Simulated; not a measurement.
This concerns the energy of the reaction as written. Reaction: cell B + cell C → cell A. Negative: the products are lower in energy.

Cell A: a slab of SnO (P4/nmm) cut along (001), 12 atoms, square cell of 3.84 Å (14.7 Å²), symmetry P4/nmm, 11.9 Å thick under 16 Å of vacuum, in-plane vectors held at the crystal's; planes from bottom to top: (Sn | O2 | Sn) × 3, in three layers with no bond between them; all atoms within 0.5 Å of the crystal's sites, so no reconstruction; spin state with PBE: run without spin, k-point mesh 8×8×1.
```yaml
crystal:
  lattice:
    - [3.83594, 0.00000, 0.00000]
    - [0.00000, 3.83594, 0.00000]
    - [0.00000, 0.00000, 27.75643]
  atoms:
    - { symbol: Sn, position: [0.00000, 0.50000, 0.36960] }
    - { symbol: Sn, position: [0.50000, 0.00000, 0.28544] }
    - { symbol: O, position: [0.50000, 0.50000, 0.32756] }
    - { symbol: O, position: [0.00000, 0.00000, 0.32756] }
    - { symbol: Sn, position: [0.00000, 0.50000, 0.54174] }
    - { symbol: Sn, position: [0.50000, 0.00000, 0.45826] }
    - { symbol: O, position: [0.50000, 0.50000, 0.50000] }
    - { symbol: O, position: [0.00000, 0.00000, 0.50000] }
    - { symbol: Sn, position: [0.00000, 0.50000, 0.71456] }
    - { symbol: Sn, position: [0.50000, 0.00000, 0.63040] }
    - { symbol: O, position: [0.50000, 0.50000, 0.67244] }
    - { symbol: O, position: [0.00000, 0.00000, 0.67244] }
```

Cell B: a slab of SnO (P4/nmm) cut along (001), 8 atoms, square cell of 3.84 Å (14.7 Å²), symmetry P4/nmm, 7.1 Å thick under 16 Å of vacuum, in-plane vectors held at the crystal's; planes from bottom to top: (Sn | O2 | Sn) × 2, in two layers with no bond between them; all atoms within 0.5 Å of the crystal's sites, so no reconstruction; spin state with PBE: run without spin, k-point mesh 8×8×1.
```yaml
crystal:
  lattice:
    - [3.83594, 0.00000, 0.00000]
    - [0.00000, 3.83594, 0.00000]
    - [0.00000, 0.00000, 22.99817]
  atoms:
    - { symbol: Sn, position: [0.00000, 0.50000, 0.44640] }
    - { symbol: Sn, position: [0.50000, 0.00000, 0.34484] }
    - { symbol: O, position: [0.50000, 0.50000, 0.39567] }
    - { symbol: O, position: [0.00000, 0.00000, 0.39567] }
    - { symbol: Sn, position: [0.00000, 0.50000, 0.65516] }
    - { symbol: Sn, position: [0.50000, 0.00000, 0.55360] }
    - { symbol: O, position: [0.50000, 0.50000, 0.60433] }
    - { symbol: O, position: [0.00000, 0.00000, 0.60433] }
```

Cell C: a layer of SnO (P4/nmm), 4 atoms, square cell of 3.84 Å (14.7 Å²), symmetry P4/nmm, 2.4 Å thick under 16 Å of vacuum, in-plane vectors held at the crystal's; planes from bottom to top: Sn | O2 | Sn; all atoms within 0.5 Å of the crystal's sites, so no reconstruction; spin state with PBE: run without spin, k-point mesh 8×8×1.
```yaml
crystal:
  lattice:
    - [3.83594, 0.00000, 0.00000]
    - [0.00000, 3.83594, 0.00000]
    - [0.00000, 0.00000, 18.23990]
  atoms:
    - { symbol: Sn, position: [0.00000, 0.50000, 0.56450] }
    - { symbol: Sn, position: [0.50000, 0.00000, 0.43550] }
    - { symbol: O, position: [0.50000, 0.50000, 0.50000] }
    - { symbol: O, position: [0.00000, 0.00000, 0.50000] }
```

Computed with an electronic-structure code (plane waves, PAW), its PAW set soft_1, cutoff 420 eV, 500 eV for r2SCAN. The structures are at rest with PBE+D3(BJ), within the held lattices; other levels are single points on them. HSE06 runs on coarser k-point meshes, mended by the PBE difference between the two meshes. Neutral cells; Fermi-Dirac smearing of at most 0.05 eV in the solids, energies taken to zero width. The lattices are those relaxed with PBE+D3(BJ), so at other levels the solids can be strained, which adds to the spread. A dispersion term (D3(BJ), or D4 for r2SCAN) was computed beside these levels and is taken off wherever the name lacks it. No zero-point or thermal terms. The structures are the rest points that the relaxations reached, not proven lowest. Spin-orbit coupling is left out. Values are for these cell sizes.

Give the value at the level r2SCAN+D4.

-0.39 eV, for cell B + cell C → cell A.

What do the other levels give, and how wide is the spread?


```json
[
 {"Level": "PBE", "value (eV)": "-0.11", "less r2SCAN+D4": "0.28"},
 {"Level": "PBE+D3(BJ)", "value (eV)": "-0.49", "less r2SCAN+D4": "-0.10"},
 {"Level": "r2SCAN", "value (eV)": "-0.21", "less r2SCAN+D4": "0.18"},
 {"Level": "HSE06", "value (eV)": "-0.14", "less r2SCAN+D4": "0.25"}
]
```

The levels span 0.38 eV, from PBE+D3(BJ) (-0.49) to PBE (-0.11).

The program is a first-principles code.
